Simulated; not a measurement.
The parent structure is HfO2 in the fluorite structure (space group Fm-3m, No. 225; a = 5.0976 Å). Axes: x, y, z lie along the cube axes.

Level of theory: PBE (plane waves to 420 eV, PAW, no spin-orbit coupling).

Base values:

| Quantity | Value |
|---|---|
| Volume per atom | 11.04 Å³ |
| Pressure | 0.00 GPa |

The change: tensile biaxial strain of 1.50 % in the plane normal to [001], as in epitaxy on a mismatched substrate; the out-of-plane cell vector and the atoms relax.

Q: What happens to the volume per atom?

A: The volume per atom rises by 0.28 Å³, from 11.04 Å³ to 11.32 Å³.

Q: What does the calculation give for the pressure after the change?

A: The pressure (mean of the normal stresses, compression positive) goes from zero to -5.76 GPa.

Stability against distortions was not tested. This is not the structure that HfO2 has at room temperature and ambient pressure.

The program is an electronic-structure code.
